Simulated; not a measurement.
Step 3 of a relaxation of a melt-quenched model of amorphous B₃₂N₃₂Co. It is a model cell: composition and starting density were chosen by hand, and all elements were melted together.

```xyz
65
Lattice="8.7480 0.0000 0.0000 0.0000 8.7480 0.0000 0.0000 0.0000 8.7480" Properties=species:S:1:pos:R:3 pbc="T T T"
B      1.5645     8.5813     7.1591
B      1.3672     7.2880     0.0855
B      4.9338     4.5751     8.2084
B      3.9168     7.4206     4.1560
B      5.6120     0.4405     7.5578
B      8.4044     3.2108     1.4802
B      2.5653     5.3208     3.9855
B      6.7133     8.5532     3.7816
B      4.5712     0.8108     3.1277
B      4.2024     4.9155     5.7867
B      8.4130     6.6514     7.3060
B      8.1955     3.6402     4.3579
B      7.9809     1.7328     4.5084
B      6.6600     2.3737     8.4901
B      0.9296     5.1833     2.1419
B      3.2213     3.1591     5.0237
B      5.5541     6.4385     3.0905
B      3.3303     6.5445     6.5175
B      8.4042     6.4429     0.5839
B      8.5359     8.3868     5.5194
B      7.4066     5.3259     2.8050
B      3.8567     2.9235     1.6601
B      5.3622     4.9261     1.3428
B      3.6188     7.7038     8.3970
B      8.0235     8.7406     8.3520
B      5.1364     2.6925     6.5662
B      3.0380     6.7135     2.0265
B      6.7500     1.9955     2.5006
B      6.0330     6.9715     8.5797
B      3.8065     0.8884     5.6006
B      7.5458     6.3363     4.7903
B      1.2901     1.6947     5.5306
N      7.4658     7.3236     8.4846
N      2.8584     7.8180     7.1051
N      6.0187     0.7277     2.8530
N      7.3702     2.6586     3.5926
N      2.7132     1.8811     5.4909
N      4.8938     1.2319     6.5624
N      5.7924     3.2709     7.7229
N      7.9050     5.0527     4.2158
N      0.6194     6.0795     8.2376
N      2.7543     7.2529     0.6932
N      2.4321     3.9838     4.2064
N      5.7842     5.6055     0.1557
N      5.9780     5.1820     2.6126
N      8.2035     7.0113     5.9199
N      0.9140     0.3490     5.9920
N      0.1869     2.5984     5.1680
N      5.0680     7.9822     8.2414
N      4.2774     7.0288     2.7700
N      4.3381     4.0097     0.9045
N      0.8377     3.7826     1.8021
N      6.5126     7.1217     4.0047
N      3.7900     1.7872     2.4338
N      7.1972     2.5987     1.1578
N      4.0217     0.0429     4.4074
N      3.4260     6.1999     5.0114
N      2.0587     5.9166     2.7361
N      7.7846     0.3446     4.5343
N      6.9510     0.9627     8.0547
N      0.8011     8.6608     8.4027
N      4.5516     3.5520     5.5176
N      4.0733     5.4007     7.1007
N      8.3812     5.8777     1.8916
Co     2.1154     2.6865     2.6745
```

Computed with PBE, scalar-relativistic without spin-orbit coupling (plane waves to 420 eV, PAW). Sampling: one k-point at (1/4, 1/4, 1/4); Fermi-Dirac width 0.01 eV; collinear spin, started from moments on atoms; no Hubbard U, moments started parallel, and no other order was tried (at the end a net moment of 1.0 μB, with unpaired spins of both signs, a broken-symmetry state; no other order was tried).

Question: Give the forces on the atoms.

Answer: 
```tsv
atom	Fx	Fy	Fz
B1	0.16	0.03	0.23
B2	-0.60	-0.40	0.79
B3	-0.09	0.07	0.22
B4	0.02	-0.10	-0.11
B5	-0.11	-0.16	0.09
B6	-0.20	0.13	0.05
B7	-0.04	0.45	-0.17
B8	-0.14	-0.13	-0.08
B9	0.06	0.12	0.03
B10	0.13	0.31	0.28
B11	0.16	-0.21	0.48
B12	-0.03	0.16	0.12
B13	-0.04	0.08	0.01
B14	-0.05	-0.07	-0.11
B15	-0.06	0.35	-0.07
B16	-0.03	-0.26	0.15
B17	-0.11	0.07	0.19
B18	-0.14	0.04	0.15
B19	0.58	0.16	0.05
B20	0.17	0.12	0.04
B21	0.13	0.12	-0.17
B22	-0.38	0.12	-0.07
B23	0.22	0.02	-0.23
B24	0.05	0.16	-0.17
B25	-0.20	0.04	0.02
B26	0.08	-0.08	0.19
B27	0.06	0.09	-0.21
B28	-0.01	0.10	-0.15
B29	-0.12	0.03	0.00
B30	-0.04	-0.11	0.18
B31	-0.10	-0.04	-0.12
B32	0.16	0.01	0.08
N33	0.07	0.11	0.06
N34	0.17	-0.13	-0.31
N35	-0.30	-0.13	0.07
N36	-0.26	-0.08	-0.15
N37	-0.16	0.22	-0.14
N38	-0.01	0.15	-0.06
N39	0.07	-0.09	-0.11
N40	0.09	-0.23	0.15
N41	0.18	-0.12	-0.77
N42	0.07	-0.08	0.24
N43	0.11	-0.19	0.19
N44	-0.14	-0.02	0.00
N45	-0.03	-0.19	-0.03
N46	-0.06	-0.12	0.31
N47	-0.03	0.08	-0.22
N48	0.23	-0.13	0.15
N49	0.12	0.04	0.05
N50	-0.16	0.14	0.12
N51	0.06	-0.12	0.06
N52	0.04	-0.23	-0.13
N53	0.02	0.09	-0.13
N54	0.39	0.12	-0.22
N55	0.17	0.12	0.04
N56	0.03	-0.07	-0.06
N57	0.09	-0.07	-0.10
N58	0.15	-0.09	0.12
N59	0.09	0.04	0.04
N60	0.00	0.16	-0.20
N61	-0.23	0.10	-0.37
N62	-0.19	0.06	-0.25
N63	-0.05	-0.14	-0.05
N64	-0.41	-0.29	-0.17
Co65	0.36	-0.13	0.21
```
(forces in eV/Å)
